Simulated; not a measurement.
```xyz
26
Lattice="4.0625 0.0002 -0.0492 0.0000 4.0628 0.0125 -1.3705 1.7817 29.5233" Properties=species:S:1:pos:R:3 pbc="T T T"
As    -0.6470     1.8380     4.4193
As     1.3504     3.8806     1.5086
As    -0.5717     1.8113    10.1485
As     1.4235     3.8614     7.2625
As    -0.5415     1.1665    15.6861
As     1.5008     3.9088    13.0064
Ga    -0.6256     3.8648     5.8376
Ga     1.3642     1.8450     2.9130
Ga    -0.5485     3.8361    11.5762
Ga     1.4409     1.8261     8.6762
Ga     1.4719     1.9126    14.4569
Ba     1.7730     1.6270    19.7694
Ti    -0.1872     3.6470    17.8086
O     -0.3493     3.7109    19.6352
O     -0.4416     1.7053    17.5404
O      1.5745     3.6890    17.6929
Ba     1.8475     5.6458    23.8946
Ti    -0.1669     3.5823    21.8998
O     -0.2494     3.6736    23.7222
O     -0.2929     1.7070    21.7129
O      1.6966     3.6992    21.7119
Ba     1.9500     5.5950    28.0104
Ti    -0.0991     3.5505    26.0262
O     -0.1858     3.6418    27.8139
O     -0.2091     5.7161    25.8699
O      1.7943     3.6565    25.8500
```

The first 11 atoms are the substrate (GaAs-zb), the rest the film (BaTiO3-t).

Levels used, each named beside its values: PBE (plane waves to 420 eV, PAW); HSE06 (plane waves to 420 eV, PAW). Geometries and values that name no level are of the first. No spin–orbit coupling; PBE gaps are too small against experiment. Its k-point mesh 6×6×1, Fermi–Dirac width 0.05 eV. HSE06 ran on meshes of its own (6×6×6, 4×4×4); its edges and gaps are taken over the mesh and over extra points off it, mostly where PBE has its edges.

Task: Describe the bonding at the interfaces and give the band alignment.

Result: A periodic stack without vacuum, tetragonal BaTiO3 (0 0 1) on zinc-blende GaAs (0 0 1) (film strained to the substrate, faces as cut): substrate slab As6Ga5, film Ba3Ti3O9, surface cells [[1, 0], [1, 1]] and [[0, 1], [-1, 0]], film strained by +1.9 and +1.9 %, faces As/As and OTi/BaO as cut (like faces can put a slab off its formula).
- interface area: 16.5 Å²
- period: 29.50 Å
- gaps between the outermost planes at the two interfaces: 1.85 and 3.00 Å
- As–Ba contacts across the interfaces within 1.22 times the sum of covalent radii: 2, mean 3.62 Å
- As–Ti contacts across the interfaces within 1.22 times the sum of covalent radii: 2, mean 2.97 Å
- As–O contacts across the interfaces within 1.22 times the sum of covalent radii: 1, mean 1.93 Å
- two interfaces: unlike, so that offsets are their mean
- valence offset, film less substrate (PBE, at the middle of a substrate layer that carries a field): -1.54 eV
- conduction offset (PBE, at the middle of a substrate layer that carries a field): +0.10 eV
- valence offset, film less substrate (HSE06 edges on the PBE line-up, at the middle of a substrate layer that carries a field): -2.15 eV
- conduction offset (HSE06 edges on the PBE line-up, at the middle of a substrate layer that carries a field): +0.05 eV
- spin-polarised check at this geometry: falls back to no moment
- slope of the mean potential energy in the substrate: -5.8 MV/cm × e
